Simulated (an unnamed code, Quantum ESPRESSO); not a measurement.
An unnamed-code input for a self-consistent single point of C (Fd-3m, 2 atoms in the cell) (DFT, PBE, plane waves, PAW files):

Unnamed-code input:
```yaml
crystal:
  lattice:
    - [0.00000000, 1.74476800, 1.74476800]
    - [1.74476800, 0.00000000, 1.74476800]
    - [1.74476800, 1.74476800, 0.00000000]
  atoms:
    - { symbol: C, position_ang: [1.74476800, 1.74476800, 1.74476800] }
    - { symbol: C, position_ang: [2.61715200, 2.61715200, 2.61715200] }
basis:
  ecutwfc: 420.0 eV
kpoints:
  mp_grid: { grid: [13, 13, 13] }
hamiltonian:
  xc: pbe
  pseudopotentials: { paw: { folder: ./paw }, kind: paw }
scf:
  occupations: { method: fermi_dirac, width: 0.01 eV }
output:
  forces: true
  eigenvalues: true
  stress: true
```

**Question.** Give the Quantum ESPRESSO input for the same structure, mesh, smearing and functional.

**Answer.** This is the input that was run; spellings and numerical settings could be chosen otherwise.

```fortran
&CONTROL
 calculation = 'scf'
 prefix = 'c'
 outdir = './out'
 pseudo_dir = './'
 verbosity = 'high'
 tprnfor = .true.
 tstress = .true.
/
&SYSTEM
 ibrav = 2
 celldm(1) = 6.594267342
 nat = 2
 ntyp = 1
 ecutwfc = 45
 ecutrho = 360
 occupations = 'smearing'
 smearing = 'fermi-dirac'
 degauss = 0.000734986
/
&ELECTRONS
 conv_thr = 1e-10
 mixing_beta = 0.3
/
ATOMIC_SPECIES
C     12.0110  C.pbe-n-kjpaw_psl.1.0.0.UPF
ATOMIC_POSITIONS {alat}
C    -0.500000000    0.500000000    0.500000000
C    -0.750000000    0.750000000    0.750000000
K_POINTS {automatic}
13 13 13  0 0 0
```

Basis, cutoffs, solver keys and any potentials are the target program's own. This input uses DFT, PBE, plane waves, SSSP 1.1.2 efficiency (PBE) pseudopotentials. Both were run: pressure 33.72 GPa in the unnamed code and 34.79 in Quantum ESPRESSO; gap on the mesh 4.296 eV in the unnamed code and 4.304 in Quantum ESPRESSO. The unnamed code's pressure is the one without its finite-basis correction.

On the unnamed code: the starting cell comes from a database of computed structures (which also holds hypothetical and non-ambient phases and stackings), without a prior relaxation at this level. For this run, on top of that: lattice scaled by 0.98. With a pressure of about 34 GPa the cell is away from its equilibrium volume at this level.

On Quantum ESPRESSO: the starting cell comes from a database of computed structures (which also holds hypothetical and non-ambient phases and stackings), without a prior relaxation at this level. For this run, on top of that: lattice scaled by 0.98. With a pressure of about 35 GPa the cell is away from its equilibrium volume at this level.
